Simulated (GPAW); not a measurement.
# A self-consistent single point of MnAs (P6_3/mmc, 4 atoms in the cell) with GPAW

Method: PBE, GPAW PAW datasets PBE (gpaw-data 1.0.1) (plane waves; GPAW 25.7.0).

The input file:

```python
from ase import Atoms
from ase.units import GPa
from gpaw import GPAW, PW, FermiDirac

atoms = Atoms(['Mn', 'Mn', 'As', 'As'],
              cell=[[3.707382, 0.000000, 0.000000],
                    [-1.853691, 3.210687, 0.000000],
                    [0.000000, 0.000000, 5.655066]],
              scaled_positions=[[0.000000, 0.000000, 0.000000],
                                [0.000000, 0.000000, 0.500000],
                                [0.666667, 0.333333, 0.750000],
                                [0.333333, 0.666667, 0.250000]],
              pbc=True)

atoms.set_initial_magnetic_moments([4.0, 4.0, 0.0, 0.0])

calc = GPAW(spinpol=True,
            mode=PW(850),
            xc='PBE',
            kpts={'size': (7, 7, 4), 'gamma': True},
            occupations=FermiDirac(0.1),
            nbands=-8,
            convergence={'density': 1e-05},
            symmetry={'symmorphic': False, 'tolerance': 0.0005},
            maxiter=100)

atoms.calc = calc

energy = atoms.get_potential_energy()
print('Energy (eV):', round(energy, 6))
forces = atoms.get_forces()
print('Forces (eV/Ang):')
print(forces.round(5))
stress = atoms.get_stress()
print('Stress (GPa, Voigt):', (stress / GPa).round(4))
```

Output, abridged:

```
Input parameters:
  convergence: {density: 1e-05}
  kpts: {gamma: True,
         size: (7, 7, 4)}
  maxiter: 100
  mode: {ecut: 850.0,
         name: pw}
  nbands: -8
  occupations: {fixmagmom: False,
                name: fermi-dirac,
                width: 0.1}
  spinpol: True
  symmetry: {symmorphic: False,
             tolerance: 0.0005}
  xc: PBE

species:
  Mn:
    name: Manganese
    Z: 25.0
    valence: 15
    core: 10
    charge: 0.0
    file: Mn.PBE.gz

    # Using partial waves for Mn as LCAO basis

  As:
    name: Arsenic
    Z: 33.0
    valence: 5
    core: 28
    charge: 0.0
    file: As.PBE.gz

    # Using partial waves for As as LCAO basis

Reference energy: -186034.123346  # eV

Spin-polarized calculation.
Initial magnetic moment: 8.000000

Convergence criteria:
 Maximum [total energy] change in last 3 cyles: 0.0005 eV / valence electron
 Maximum integral of absolute [dens]ity change: 1e-05 electrons / valence electron
 Maximum integral of absolute [eigenst]ate change: 4e-08 eV^2 / valence electron
 Maximum number of scf [iter]ations: 100

Symmetries present (total): 24
Symmetries with fractional translations: 12
196 k-points: 7 x 7 x 4 Monkhorst-Pack grid + [0.000000,0.000000,1/8]
24 k-points in the irreducible part of the Brillouin zone
       k-points in crystal coordinates                weights
   0:     0.00000000    0.00000000    0.00000000          1/196
   1:     0.00000000    0.00000000    0.25000000          2/196
   2:     0.00000000    0.00000000    0.50000000          1/196
   [... 7 lines left out ...]
          ...
  23:     0.42857143    0.42857143    0.50000000          6/196

Wave functions: Plane wave expansion
  Cutoff energy: 850.000 eV
  Number of coefficients (min, max): 3772, 3810
  Pulay-stress correction: 0.000000 eV/Ang^3 (de/decut=0.000000)

Occupation numbers: Fermi-Dirac:
  width: 0.1000  # eV

Eigensolver

Densities:
  Coarse grid: 25*25*40 grid
  Fine grid: 50*50*80 grid
  Total Charge: 0.000000

Density mixing:
  Method: difference
  Backend: pulay
  Linear mixing parameter: 0.05
  old densities: 5
  Damping of long wavelength oscillations: 50

Hamiltonian:
  XC and Coulomb potentials evaluated on a 50*50*80 grid
  External potential:
    NoExternalPotential

XC parameters: PBE with 2 nearest neighbor stencil

Number of atoms: 4
Number of atomic orbitals: 34
Number of bands in calculation: 32
Number of valence electrons: 40
Bands to converge: occupied

Density initialized from atomic densities
  32 bands from LCAO basis set

Atomic positions and initial magnetic moments

Positions:
   0 Mn     0.000000    0.000000    0.000000    ( 0.0000,  0.0000,  4.0000)
   1 Mn     0.000000    0.000000    2.827533    ( 0.0000,  0.0000,  4.0000)
   2 As     1.853693    1.070228    4.241300    ( 0.0000,  0.0000,  0.0000)
   3 As    -0.000002    2.140459    1.413766    ( 0.0000,  0.0000,  0.0000)

Unit cell:
           periodic     x           y           z      points  spacing
  1. axis:    yes    3.707382    0.000000    0.000000    25     0.1284
  2. axis:    yes   -1.853691    3.210687    0.000000    25     0.1284
  3. axis:    yes    0.000000    0.000000    5.655066    40     0.1414

  Lengths:   3.707382   3.707382   5.655066
  Angles:   90.000000  90.000000 120.000000

Effective grid spacing dv^(1/3) = 0.1391

     iter     time        total  log10-change:  magmom
                         energy   eigst   dens
iter:   1 --:--:--   -29.479958                   +8.0112
iter:   2 --:--:--   -29.624376   -0.66  -1.43    +6.8404
iter:   3 --:--:--   -29.647206   -1.22  -1.47    +6.0357
iter:   4 --:--:--   -29.575637   -2.02  -1.61    +6.1873
iter:   5 --:--:--   -29.564686   -2.14  -1.62    +6.0910
iter:   6 --:--:--   -29.576694c  -3.04  -2.40    +6.0985
iter:   7 --:--:--   -29.574086c  -2.59  -2.19    +6.0945
iter:   8 --:--:--   -29.562830c  -3.40  -2.28    +6.0867
iter:   9 --:--:--   -29.562671c  -4.25  -2.88    +6.0868
iter:  10 --:--:--   -29.562154c  -4.74  -3.00    +6.0805
iter:  11 --:--:--   -29.562288c  -5.90  -3.81    +6.1009
iter:  12 --:--:--   -29.562384c  -6.15  -3.98    +6.1179
iter:  13 --:--:--   -29.562401c  -7.20  -4.14    +6.1193
iter:  14 --:--:--   -29.562426c  -7.55c -4.16    +6.1211
iter:  15 --:--:--   -29.562426c  -7.55c -4.15    +6.1212
iter:  16 --:--:--   -29.562424c  -7.15  -4.25    +6.1211
iter:  17 --:--:--   -29.562426c  -7.82c -4.34    +6.1211
iter:  18 --:--:--   -29.562426c  -9.00c -4.92    +6.1211
iter:  19 --:--:--   -29.562426c  -9.11c -4.93    +6.1211
iter:  20 --:--:--   -29.562426c -10.45c -4.96    +6.1211
iter:  21 --:--:--   -29.562427c  -9.31c -5.00c   +6.1211

Converged after 21 iterations.

Dipole moment: (0.000000, -0.000000, 0.000000) |e|*Ang

Total magnetic moment: (0.000000, 0.000000, 6.121118)
Local magnetic moments:
   0 Mn ( 0.000000,  0.000000,  3.063322)
   1 Mn ( 0.000000,  0.000000,  3.063322)
   2 As ( 0.000000,  0.000000, -0.099767)
   3 As ( 0.000000,  0.000000, -0.099767)

Energy contributions relative to reference atoms: (reference = -186034.123346)

Kinetic:        +26.514244
Potential:      -23.503706
External:        +0.000000
XC:             -32.856632
Entropy (-ST):   -0.086748
Local:           +0.327041
SIC:             +0.000000
--------------------------
Free energy:    -29.605800
Extrapolated:   -29.562427

Spin contamination: 0.366854 electrons
Showing only first 2 kpts
                      Up                     Down
 Kpt  Band  Eigenvalues  Occupancy  Eigenvalues  Occupancy
  0    18      6.21807    1.00000      8.44314    0.00844
  0    19      6.21859    1.00000      8.44316    0.00843
  0    20      7.62576    0.96792      9.27624    0.00000
  0    21      8.49840    0.00487      9.27828    0.00000

  1    18      5.88967    1.00000      8.51552    0.00411
  1    19      5.89012    1.00000      8.80295    0.00023
  1    20      7.28359    0.99892      8.80414    0.00023
  1    21      8.20779    0.08217      9.75379    0.00000

Fermi level: 7.96646

No gap
No difference between direct/indirect transitions
Energy (eV): -29.562427

Forces in eV/Ang:
  0 Mn    0.00000    0.00000    0.00000
  1 Mn   -0.00000    0.00000    0.00000
  2 As    0.00000    0.00000   -0.00000
  3 As   -0.00000   -0.00000    0.00000

Stress tensor:
     0.015865    -0.000000     0.000000
    -0.000000     0.015865     0.000000
     0.000000     0.000000     0.027463
Stress (GPa, Voigt): [ 2.5418  2.5418  4.4001  0.      0.     -0.    ]
```

The run converged in 21 iterations. GPAW prints stress with tension positive.

The starting cell comes from a database of computed structures (which also holds hypothetical and non-ambient phases and stackings), without a prior relaxation at this level. Its lattice was rescaled by a random factor within 2.5 % of one. The magnetic order is the one reached from the typed start; others were not searched systematically. With a pressure of about -3 GPa the cell is away from its equilibrium volume at this level.

Cost on one core of a shared machine: roughly 2 min.
